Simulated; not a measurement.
Seebeck coefficient (μV/K, mean over directions) of n-type NaCoO2 (R-3m) against carrier density, PBEsol, rigid bands. Computed gap 0.84 eV; densities at which minority carriers matter at this gap, or further valleys turn the trend, are left out. Conductivity mass 1.20 mₑ (harmonic mean over directions), N_c = 2.1e20 cm⁻³ at 300 K.

```json
[
 {"electron density": "1e18 cm⁻³", "300 K": "[?]", "500 K": "-743"},
 {"electron density": "3e18 cm⁻³", "300 K": "-578", "500 K": "-648"},
 {"electron density": "1e19 cm⁻³", "300 K": "-475", "500 K": "-545"},
 {"electron density": "3e19 cm⁻³", "300 K": "-381", "500 K": "-451"},
 {"electron density": "1e20 cm⁻³", "300 K": "-280", "500 K": "-348"},
 {"electron density": "3e20 cm⁻³", "300 K": "-193", "500 K": "[?]"},
 {"electron density": "1e21 cm⁻³", "300 K": "-113", "500 K": "-166"}
]
```

Problem. Complete the blanks.

Solution. 
- 1e18 cm⁻³, 300 K: -673
- 3e20 cm⁻³, 500 K: -257

Rigid bands with a gap fixed in temperature, one relaxation time for all states, no polarons or phonon drag, and whether or not such doping can be reached. Spin-orbit coupling is left out.

Computed structure with no diffraction record at hand here (it may be known, metastable or hypothetical): NaCoO2 (R-3m). Treated as nonmagnetic, magnetic states not searched for: NaCoO2 (R-3m).
